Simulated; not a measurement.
## A computed series for GaN: element substitutions

Consider GaN in the wurtzite structure (space group P6_3mc, No. 186; a = 3.218 Å, c = 5.243 Å).

Each row replaces one element on all its sites; cell and atoms are relaxed.

Levels (PAW): PBE (420 eV, no spin-orbit coupling); r2SCAN (500 eV, no SOC).

The base cell above is that of PBE; each level relaxes its own structures.

| case | band gap, PBE | band gap, r2SCAN |
|---|---|---|
| N → B | zero | zero |
| Ga → B | 5.23 eV | 5.75 eV |
| Ga → Al | 4.03 eV | 4.88 eV |

The two levels differ by at most about 0.85 eV. They put the cases in the same order.

Stability against distortions was not tested. As relaxed here, GaB is a hypothetical phase, not in the database extracts checked. The final runs are not spin-polarised. GaB (to P6_3/mmc) changed shape or symmetry markedly on relaxing and may have left the parent's structure type.
